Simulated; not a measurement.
# A computed series for AlAs: response to strain

The parent structure is AlAs in the zinc blende structure (space group F-43m, No. 216; a = 5.6743 Å). Axes: x, y, z lie along the cube axes.

Strains are applied to the cell and any free atomic positions relax; under stress the whole cell relaxes.

Levels (PAW, earlier PAW set): PBEsol (420 eV, scalar-relativistic without spin-orbit coupling); r2SCAN (500 eV, without spin-orbit coupling); HSE06 (420 eV, no spin-orbit coupling); PBEsol+SOC (420 eV, spin-orbit coupling included); HSE06+SOC (420 eV, spin-orbit coupling included).

Band gaps by level, all at the geometries relaxed with PBEsol:

```csv
case,PBEsol,r2SCAN,HSE06,PBEsol+SOC,HSE06+SOC
base,1.34 eV,1.81 eV,2.09 eV,1.25 eV,1.99 eV
uniaxial strain ε_xx = −2.15 %,1.17 eV,1.63 eV,(withheld),1.10 eV,1.83 eV
tensor shear ε_yz = +2.10 %,1.07 eV,1.51 eV,1.80 eV,1.02 eV,1.74 eV
"strain tensor (xx, yy, zz, yz, xz, xy) = (−0.01, +1.53, −0.81, +0.09, −1.30, +1.26) %",1.10 eV,(withheld),1.83 eV,1.05 eV,1.78 eV
"uniaxial stress, 0.5 GPa compression along z",1.28 eV,1.74 eV,2.02 eV,1.20 eV,1.93 eV
"uniaxial stress, 2 GPa compression along x",1.08 eV,1.53 eV,1.81 eV,1.02 eV,1.75 eV
```

Question: Some entries are withheld; estimate them.

Answer: 
- uniaxial strain ε_xx = −2.15 %, HSE06: 1.91 eV
- strain tensor (xx, yy, zz, yz, xz, xy) = (−0.01, +1.53, −0.81, +0.09, −1.30, +1.26) %, r2SCAN: 1.55 eV

Single points use the geometry relaxed with PBEsol. HSE06 was sampled on its mesh, a few special points and the semilocal edge points, so its gap is an upper bound. The spin-orbit shifts are approximate. Stability under load was not tested beyond the relaxation.
